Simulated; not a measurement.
```xyz
18
Lattice="4.1908 0.0000 0.0000 -2.0954 3.6293 0.0000 0.0000 0.0000 29.8778" Properties=species:S:1:pos:R:3 pbc="T T T"
Mg     0.0000     0.0000    -0.0697
S      0.0000     0.0000     2.3999
Mg     0.0000     2.4196     3.1290
S      0.0000     2.4196     5.5966
Mg     2.0954     1.2098     6.3261
S      2.0954     1.2098     8.7935
Mg     0.0000     0.0000     9.5152
S      0.0000     0.0000    11.9802
Cd     0.0000     2.4196    12.8380
S      0.0000     2.4196    15.4052
Cd     2.0954     1.2098    16.2569
S      2.0954     1.2098    18.8254
Cd     0.0000     0.0000    19.6775
S      0.0000     0.0000    22.2457
Cd     0.0000     2.4196    23.0983
S      0.0000     2.4196    25.6669
Cd     2.0954     1.2098    26.5285
S      2.0954     1.2098    29.1012
```

Levels used, each named beside its values: PBE (plane waves to 420 eV, PAW); HSE06 (plane waves to 420 eV, PAW). Geometries and values that name no level are of the first. Scalar-relativistic, without spin–orbit coupling; PBE gaps are too small against experiment. Its k-point mesh 9×9×1, Fermi–Dirac width 0.01 eV. HSE06 ran on meshes of its own (6×6×2); its edges and gaps are taken over the mesh and over extra points off it, mostly where PBE has its edges.

Task: This cell holds two materials in layers. Name them, and give its gap and band alignment.

Result: A (111) superlattice of 4 double layers of MgS and 5 of CdS (both in the zinc blende type), in-plane lattice that of CdS; the cell holds Mg4S9Cd5 (MgS and CdS held in this type, which need not be the stable form). Offsets are the edge of CdS less that of MgS.
| Quantity | Result |
|---|---|
| strain of bulk MgS held on this lattice, in plane and along the normal | +4.01 %, then -2.95 % |
| PBE gap of the superlattice over the mesh and listed points off it | 1.36 eV |
| slope of the mean potential energy in MgS | +0.9 MV/cm × e |
| slope of the mean potential energy in CdS | -1.0 MV/cm × e |
| valence offset, CdS less MgS (PBE) | +0.52 eV |
| valence offset, CdS less MgS (HSE06 edges on the PBE line-up) | +0.59 eV |
